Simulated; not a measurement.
## TaN, response to strain

Base system: TaN in the rock salt structure (space group Fm-3m, No. 225; a = 4.417 Å). Axes: x, y, z lie along the cube axes.

Strains are applied to the cell and any free atomic positions relax; under biaxial strain the out-of-plane vector relaxes too; under stress the whole cell relaxes.

Computed with Kohn–Sham DFT with the PBE functional, run with PAW and 420 eV plane waves, spin-orbit coupling left out.

Notes on the quantities. energy relative to the base: free energy F; pressure: mean of the normal stresses, compression positive.

| change | volume per atom | space group | energy relative to the base | pressure |
|---|---|---|---|---|
| base | 10.77 Å³ | Fm-3m (No. 225) | 0 meV/atom | 0.0 GPa |
| biaxial strain −0.66 %, plane normal [001], relaxed out of plane | 10.66 Å³ | I4/mmm (No. 139) | +2.4 meV/atom | 3.6 GPa |
| biaxial strain +1.20 %, plane normal [001], relaxed out of plane | 10.98 Å³ | I4/mmm (No. 139) | +7.3 meV/atom | -5.8 GPa |
| biaxial strain +0.89 %, plane normal [110], relaxed out of plane | 10.86 Å³ | Immm (No. 71) | +2.5 meV/atom | -2.7 GPa |
| biaxial strain +1.21 %, plane normal [110], relaxed out of plane | 10.90 Å³ | Immm (No. 71) | +4.6 meV/atom | -3.5 GPa |
| isotropic strain −1.62 % | 10.26 Å³ | Fm-3m (No. 225) | +28 meV/atom | 18.0 GPa |
| isotropic strain +3.78 % | 12.04 Å³ | Fm-3m (No. 225) | +125 meV/atom | -28.6 GPa |
| uniaxial strain ε_xx = −2.36 % | 10.52 Å³ | I4/mmm (No. 139) | +15 meV/atom | 8.8 GPa |
| uniaxial stress, 1 GPa tension along z | 10.78 Å³ | I4/mmm (No. 139) | +0.1 meV/atom | – |
| uniaxial stress, 8 GPa tension along x | 10.87 Å³ | I4/mmm (No. 139) | +3.6 meV/atom | – |

A biaxial case was relaxed in a doubled cell and then solved in the primitive one. Without a gap, meshes like the base's 18×18×18 leave anisotropic stresses uncertain by several tenths of a GPa, and small strain energies with them. Stability under load was not tested beyond the relaxation. All final runs are without spin polarisation. This is not the structure that TaN has at room temperature and ambient pressure.
